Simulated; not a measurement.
**Element substitutions in CuI**

The reference is CuI in the zinc blende structure (space group F-43m, No. 216; a = 6.0778 Å).

Each row replaces one element on all its sites; cell and atoms are relaxed.

The values are results of PBE, no spin-orbit coupling, earlier PAW set, not measurements.

Candidates:
(a) Cu → Mn
(b) Cu → Cd
(c) Cu → Sb
(d) I → Te

For the base:

The shortest interatomic distance comes out as 4.973 bohr.

### Question
Order them by shortest interatomic distance, lowest first.

### Answer
(d) I → Te (4.824 bohr), (a) Cu → Mn (5.116 bohr), (b) Cu → Cd (5.997 bohr), (c) Cu → Sb (6.068 bohr)

The magnetic state is the one reached from the starting moments; the real material's order can differ, and small cells can't hold many antiferromagnetic ones. Whether these cells are dynamically stable was not tested. As relaxed here, MnI, CdI, SbI and CuTe are hypothetical phases, not in the database extracts checked. Spin-polarised in the final run: MnI; the other runs are not. An odd electron count without spin: CdI and CuTe.
